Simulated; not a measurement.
Given:

End structure of the 1x1 (111) surface of rock-salt TiN (cut with top plane N):

```yaml
crystal:
  lattice:
    - [6.00603, 0.00000, 0.00000]
    - [-3.00301, 5.20137, 0.00000]
    - [0.00000, 0.00000, 26.50000]
  atoms:
    - { symbol: N, position: [0.33333, 0.16667, 0.37010] }
    - { symbol: N, position: [0.33333, 0.66667, 0.37010] }
    - { symbol: N, position: [0.83333, 0.16667, 0.37010] }
    - { symbol: N, position: [0.83333, 0.66667, 0.37010] }
    - { symbol: Ti, position: [0.16667, 0.33333, 0.39923] }
    - { symbol: Ti, position: [0.16667, 0.83333, 0.39923] }
    - { symbol: Ti, position: [0.66667, 0.33333, 0.39923] }
    - { symbol: Ti, position: [0.66667, 0.83333, 0.39923] }
    - { symbol: N, position: [0.00000, 0.00000, 0.45713] }
    - { symbol: N, position: [0.00000, 0.50000, 0.45713] }
    - { symbol: N, position: [0.50000, 0.00000, 0.45713] }
    - { symbol: N, position: [0.50000, 0.50000, 0.45713] }
    - { symbol: Ti, position: [0.33333, 0.16667, 0.50000] }
    - { symbol: Ti, position: [0.33333, 0.66667, 0.50000] }
    - { symbol: Ti, position: [0.83333, 0.16667, 0.50000] }
    - { symbol: Ti, position: [0.83333, 0.66667, 0.50000] }
    - { symbol: N, position: [0.16667, 0.33333, 0.54287] }
    - { symbol: N, position: [0.16667, 0.83333, 0.54287] }
    - { symbol: N, position: [0.66667, 0.33333, 0.54287] }
    - { symbol: N, position: [0.66667, 0.83333, 0.54287] }
    - { symbol: Ti, position: [0.00000, 0.00000, 0.60077] }
    - { symbol: Ti, position: [0.00000, 0.50000, 0.60077] }
    - { symbol: Ti, position: [0.50000, 0.00000, 0.60077] }
    - { symbol: Ti, position: [0.50000, 0.50000, 0.60077] }
    - { symbol: N, position: [0.33333, 0.16667, 0.62990] }
    - { symbol: N, position: [0.33333, 0.66667, 0.62990] }
    - { symbol: N, position: [0.83333, 0.16667, 0.62990] }
    - { symbol: N, position: [0.83333, 0.66667, 0.62990] }
```

Model: 28-atom slab, 6.9 Å thick at the start (thin: gaps and levels are the slab's own), 5x5x1 mesh, Fermi-Dirac 0.1 eV, dipole correction, 12 atoms held, the rest relaxed; symmetry of the start imposed; no spin, no spin-orbit, no U.

Task: What gap of the slab on its k-mesh does PBE give?

Result: 1.09 eV

Task: What is the computed highest filled level below the top vacuum level (PBE)?

Result: 7.64 eV
